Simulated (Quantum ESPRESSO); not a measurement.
**One base run on ZrNbO4 (C2/c, 12 atoms in the cell) and variants with one or two settings moved**

```yaml
crystal:
  lattice:
    - [3.47726, -5.32184, 0.00000]
    - [3.47726, 5.32184, 0.00000]
    - [-3.47181, 0.00000, 3.79409]
  atoms:
    - { symbol: Zr, position: [0.36844, 0.63156, 0.75000] }
    - { symbol: Zr, position: [0.63156, 0.36844, 0.25000] }
    - { symbol: Nb, position: [0.89700, 0.10300, 0.75000], spin: 1.0 }
    - { symbol: Nb, position: [0.10300, 0.89700, 0.25000], spin: 1.0 }
    - { symbol: O, position: [0.70920, 0.77018, 0.25859] }
    - { symbol: O, position: [0.29080, 0.22982, 0.74141] }
    - { symbol: O, position: [0.22982, 0.29080, 0.24141] }
    - { symbol: O, position: [0.77018, 0.70920, 0.75859] }
    - { symbol: O, position: [0.04407, 0.61673, 0.35468] }
    - { symbol: O, position: [0.95593, 0.38327, 0.64532] }
    - { symbol: O, position: [0.38327, 0.95593, 0.14532] }
    - { symbol: O, position: [0.61673, 0.04407, 0.85468] }
```
(The spins are starting values, not results.)

Base run A: PBEsol, GBRV 1.5 ultrasoft (PBESOL) pseudopotentials (Quantum ESPRESSO), self-consistent single point.

Its settings: ecutwfc = 40 Ry; ecutrho = 320 Ry; occupations = smearing; smearing = methfessel-paxton; degauss = 0.0036749 Ry; nspin = 2; potentials = {Zr: zr_pbesol_v1.uspp.F.UPF, Nb: nb_pbesol_v1.uspp.F.UPF, O: o_pbesol_v1.2.uspp.F.UPF}; K_POINTS = automatic 4 4 5 0 0 0; conv_thr = 1e-11 Ry; mixing_beta = 0.3.

The starting cell comes from a database of computed structures (which also holds hypothetical and non-ambient phases and stackings), without a prior relaxation at this level. Its lattice was rescaled by a random factor within 2.5 % of one. The magnetic order is the one reached from the typed start; others were not searched systematically. In the base run, with a pressure of about -11 GPa the cell is away from its equilibrium volume at this level.

ΔF is the free energy per atom less that of run A. A dash stands where there is no value to compare (another energy zero or no entropy term, no result, no spin, no clean gap, or a mesh too coarse for one). Absolute energies have different zeros for different potentials, functionals, Hubbard and dispersion terms and are not compared across them.

Runs J sample the zone with one or two k-points, far too few for so small a cell.

Run A gave: pressure (GPa) -10.92; largest force (eV/Å) 0.284; size of the net moment (μB/atom) 0.17; k-points 27.

Runs:
- B: nbnd: default → 53
- C: HUBBARD: default → ortho-atomic; U Zr-4d 5 eV [PBEsol+U]
- D: K_POINTS: automatic 4 4 5 0 0 0 → automatic 2 2 2 0 0 0
- E: K_POINTS: automatic 4 4 5 0 0 0 → automatic 4 4 5 0 0 1
- F: pseudopotentials: {Zr: zr_pbesol_v1.uspp.F.UPF, Nb: nb_pbesol_v1.uspp.F.UPF, O: o_pbesol_v1.2.uspp.F.UPF} → {Zr: zr_pbe_v1.uspp.F.UPF, Nb: nb_pbe_v1.uspp.F.UPF, O: o_pbe_v1.2.uspp.F.UPF}; input_dft: default → wc [Wu-Cohen GGA]
- G: ecutwfc: 40 Ry → 60 Ry; ecutrho: 320 Ry → 480 Ry
- H: degauss: 0.0036749 Ry → 0.036749 Ry
- I: vdw_corr: default → grimme-d3; dftd3_version: default → 4; dftd3_threebody: default → false [PBEsol-D3(BJ)]
- J: K_POINTS: automatic 4 4 5 0 0 0 → gamma

Question: What does run G change against A?

Answer: The free energy falls by 8.7 meV/atom, the pressure hardly changes (-10.92 to -10.95 GPa), the largest force moves little (0.284 to 0.287 eV/Å) and the size of the net moment stays at 0.17 μB/atom.

Question: What does run F change against A?

Answer: The pressure goes from -10.92 to -9.87 GPa, the largest force goes from 0.284 to 0.230 eV/Å and the size of the net moment stays at 0.17 μB/atom.

```tsv
run	ΔF (meV/atom)	pressure (GPa)	largest force (eV/Å)	size of the net moment (μB/atom)	k-points
A	0.00	-10.92	0.284	0.17	27
B	0.00	-10.92	0.284	0.17	27
C	–	-7.67	0.343	0.17	27
D	-2.5	-11.23	0.393	0.15	6
E	0.32	-10.90	0.279	0.17	27
F	–	-9.87	0.230	0.17	27
G	-8.7	-10.95	0.287	0.17	27
H	2.4	-11.02	0.271	0.17	27
I	–	-14.17	0.283	0.17	27
J	84.4	-10.58	1.077	0.17	1
```
